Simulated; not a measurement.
System: single layer of As (symmetry Pmna as a slab, 4 atoms a cell), relaxed.

Input:

```xyz
4
Lattice="4.7732 0.0000 0.0000 0.0000 3.6790 0.0000 0.0000 0.0000 22.3800" Properties=species:S:1:pos:R:3 pbc="T T T"
As     0.0066     0.0000     9.9927
As     0.6954     0.0000    12.3873
As     3.0821     1.8395     9.9927
As     2.3932     1.8395    12.3873
```

An s-wave tip is assumed.

Mesh 12×14×1, no spin-orbit coupling, no spin polarisation; biases count from the run's Fermi level.

Q: Give the constant-current image of the upper face at a sample bias of +1.4 V from a Fermi level inside the gap (empty states up to 1.0 eV over the conduction edge) over one cell, by the program with PBE, Tersoff-Hamann images. The set point is the mean density 3.5 Å over the top atom.

A: Corrugation 0.22 Å, highest along a ridge near x = 0.3, between the rows of upper atoms (As2 and As4), lowest in the trough near x = 0.8, between the rows of lower atoms. Tip height over the top atom in Å, x and y in fractions of the first two vectors:

```
|-+#%@@@@%#+-:    :|
|-+#%@@@@%#+-:    :|
|-+#%@@@@%#+=:.   :|
|-+*%@@@@%#*=:.   .|
|-=*%@@@@%#*=:.   .|
|-=*#@@@@@#*=-.   .|
|:=*#%@@@@%*=-.   .|
|:=*#%@@@@%*+-.   .|
|:=*#%@@@@%*+-.   .|
|:=*#%@@@@%*+-.   .|
|:=*#%@@@@%*=-.   .|
|-=*#@@@@@#*=-.   .|
|-=*%@@@@%#*=:.   .|
|-+*%@@@@%#*=:.   .|
|-+#%@@@@%#+=:.   :|
|-+#%@@@@%#+-:    :|
|-+#%@@@@%#+-:    :|
|-+#%@@@@%#+-:    :|
```
Scale: ten equal steps from 3.37 (start of ' ') to 3.59 (end of '@'), in the order ' .:-=+*#%@'; x runs from 0.000 to 0.944, y from 0.000 (bottom) to 0.944 (top).
